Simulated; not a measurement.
**Cu on the 1x1 (111) surface of fcc Al, one in a 1x1 cell, started at the site 'hollow Al-Al-Al over Al at depth 4.6 Å'**

The numbers are results of PBE (plane waves to 420 eV, PAW), not measurements.

Model: 5-atom slab, 7.0 Å thick at the start under the adsorbate (thin: gaps and levels are the slab's own), 12x12x1 mesh, Fermi-Dirac 0.1 eV, dipole correction, 2 atoms held, the rest relaxed; symmetry of the start imposed; no spin, no spin-orbit, no U, no dispersion correction. At the end it is bonded to 3 Al. In PBE it is, or lies within 0.03 eV of, the lowest of the starts that converged.

```
Item                                                                                                                       Value
--------------------------------------------------------------------------------------  ----------------------------------------
adsorption energy against an atom of fcc Cu                                                                              0.14 eV
work function of the top face                                                                                            4.47 eV
change of the work function                                                                                              0.44 eV
change of the step from the bottom to the top vacuum level, against the clean slab                                       0.48 eV
energy released by relaxation                                                                                           0.009 eV
height of the binding atom over the mean of the host atoms within 0.3 Å of the top one                                   1.928 Å
nearest host atom of the binding atom in each of the top three layers                   Al at 2.54 Å, Al at 4.55 Å, Al at 6.51 Å
largest move of a host atom                                                                                               0.05 Å
cost                                                                                      about 28 core-seconds (a rough figure)
```

A negative adsorption energy means that the adsorbate is more stable on the surface than in its reference.
